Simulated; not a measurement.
Input and output of a relaxation of cell and atoms for TiZn3 (Pm-3m, 4 atoms in the cell).

Method of the run: LDA (PW92), default PAW files made with PBE (plane waves).

The change in words: atoms on their sites; basis.ecutwfc: 420 eV → 250 eV; relax: default → cell and atoms. Reference geometry:
```xyz
4
Lattice="3.8692 0.0000 0.0000 0.0000 3.8692 0.0000 0.0000 0.0000 3.8692" Properties=species:S:1:pos:R:3 pbc="T T T"
Ti     0.0000     0.0000     0.0500
Zn     0.0000     1.9346     1.9346
Zn     1.9346     0.0000     1.9346
Zn     1.9346     1.9346     0.0000
```

Reference input (self-consistent single point, DFT, LDA (PW92), plane waves, default PAW files made with PBE): basis.ecutwfc = 420 eV; kpoints.mp_grid.grid = 7 7 7; hamiltonian.xc = lda; hamiltonian.pseudopotentials = {kind: paw} (the program's default PAW files); scf.occupations.method = fermi_dirac; scf.occupations.width = 0.1 eV. This run's input differs from it in these lines:

Input:
```diff
@@ -7,3 +7,3 @@
   atoms:
-    - { symbol: Ti, position_ang: [0.00000000, 0.00000000, 0.05000152] }
+    - { symbol: Ti, position_ang: [0.00000000, 0.00000000, 0.00000000] }
     - { symbol: Zn, position_ang: [0.00000000, 1.93459400, 1.93459400] }
@@ -12,3 +12,3 @@
 basis:
-  ecutwfc: 420.0 eV
+  ecutwfc: 250.0 eV
 kpoints:
@@ -20,2 +20,4 @@
   occupations: { method: fermi_dirac, width: 0.1 eV }
+relax:
+  cell: {}
 output:
```

The program printed (abridged):

```
   [... SCF lines of the steps left out ...]
relax step   1: F+E_penalty+E_count = -12185.35291829 eV  Δ(F+E_penalty+E_count) = +0.000e0 eV  max|allowed force component| = 2.069e-28 eV/Å  Δτ_max = 0.0000 Å  P = +0.218 GPa  Ω = 57.924 Å³  (8 SCF iters, dr2 threshold 1.00e-7 eV, accepted)
relax step   2: F+E_penalty+E_count = -12185.29418448 eV  Δ(F+E_penalty+E_count) = +5.873e-2 eV  max|allowed force component| = 3.537e-29 eV/Å  Δτ_max = 0.0000 Å  P = -0.727 GPa  Ω = 58.036 Å³  energy of the carried Pulay correction = -5.856e-2 eV  [...]
   [... lines left out ...]
relax step   7: F+E_penalty+E_count = -12185.31128736 eV  Δ(F+E_penalty+E_count) = +1.426e-2 eV  max|allowed force component| = 4.483e-29 eV/Å  Δτ_max = 0.0000 Å  P = -0.000 GPa  Ω = 58.003 Å³  energy of the carried Pulay correction = -1.428e-2 eV  [...]
relax step   8: F+E_penalty+E_count = -12185.34460127 eV  Δ(F+E_penalty+E_count) = -3.331e-2 eV  max|allowed force component| = 4.063e-29 eV/Å  Δτ_max = 0.0000 Å  P = +0.023 GPa  Ω = 58.003 Å³  stress off target by 2.30e-2 GPa  SCF on the basis [...]
basis re-selected at this cell: Δ(F+E_penalty+E_count) = -3.331e-2 eV, ΔP = +0.023 GPa vs the last step
the relaxation is at rest under the 48 symmetry operations that the run kept from its start: a minimum is not shown …
Free energy (F): -12185.344601 eV
Internal energy: -12185.245810 eV  (E = F + TS)
E sigma→0 (E₀):  -12185.295206 eV
Entropy (-TS):   -0.098791 eV (-24.698 meV/atom)
Fermi energy:    11.981030 eV
--- Forces (eV/Å), atoms counted from 1 ---
  atom   1  Ti     0.00000000     0.00000000    -0.00000000
   [... zero for the other atoms too ...]
   [... lines left out ...]
  cell:  # Å, volume = 58.0032 Å³
   [... lines left out ...]
  atoms:
    - { symbol: Ti, position: [1.095229962829352e-46, 5.776778060133288e-48, 2.239975166174133e-48] }
    - { symbol: Zn, position: [-1.94176356188198e-46, 0.49999999999999994, 0.49999999999999994] }
    - { symbol: Zn, position: [0.49999999999999994, 9.547115544449323e-48, 0.49999999999999994] }
    - { symbol: Zn, position: [0.49999999999999994, 0.49999999999999994, -1.9992280031489623e-48] }
```

The run converged.  The full log also holds: “iter 5 did not close the SCF: its close was put off for the readings that it lacked (scf_convergence_deferred on its scf_iter line)”. The full log also holds: “iter 3 did not close the SCF: its close was put off for the readings that it lacked (scf_convergence_deferred on its scf_iter line)”.

Summary of the result:
- Free energy E − TS (on the zero of these files) = -12185.3446 eV
- Fermi level (on the code's own zero) = 11.98 eV
- Pressure = 0.02 GPa
- Final cell = a = b = c = 3.871 Å, α = β = γ = 90.00°
- Final volume per atom = 14.50 Å³
- Relaxation steps = 8

The starting cell comes from a database of computed structures (which also holds hypothetical and non-ambient phases and stackings), without a prior relaxation at this level. Its lattice was rescaled by up to half a per cent. Spin polarisation is off. The relaxation keeps the symmetry of its start, so its end need not be a minimum. The program's pressure includes its estimate of the finite-basis (Pulay) stress. Without the estimate this run gives -84.14 GPa. The cutoff lies below the one recommended for these files, and the relaxed cell is not converged with it: at 420 eV the reference geometry, with nearly the same lattice constant, has a pressure of -5.4 GPa (positive means compressed), so the cell would shrink there. The final cell and the near-zero pressure hold for 250 eV only and are not LDA's equilibrium values.
